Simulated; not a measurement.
# LiF: alloy series

The parent structure is LiF in the rock salt structure (space group Fm-3m, No. 225; a = 4.008 Å).

The other end (x = 1) is NaF in the rock salt structure (space group Fm-3m, No. 225): 12.40 Å³/atom, gap 6.20 eV (both with PBEsol).

Na replaces a fraction x of Li; each row is one arrangement (x, atoms in the cell, starting space group or random), fully relaxed.

Levels (PAW): PBEsol (420 eV, no spin-orbit coupling); HSE06 (420 eV, without spin-orbit coupling).

Band gaps by level, all at the geometries relaxed with PBEsol:

```
case                            PBEsol     HSE06
-----------------------------  -------  --------
base                           9.05 eV  11.54 eV
x(Na) = 0.25, 8 atoms, C2/m    7.78 eV  10.19 eV
x(Na) = 0.25, 8 atoms, I4/mmm  7.80 eV  10.21 eV
x(Na) = 0.667, 6 atoms, P-3m1  6.70 eV   9.04 eV
x(Na) = 0.75, 8 atoms, I4/mmm  6.54 eV   8.87 eV
x(Na) = 0.75, 8 atoms, Pm-3m   6.55 eV   8.87 eV
```

Single points use the geometry relaxed with PBEsol. These are small ordered cells, not random alloys; other orderings at the same x differ. No phonon test of stability was made.
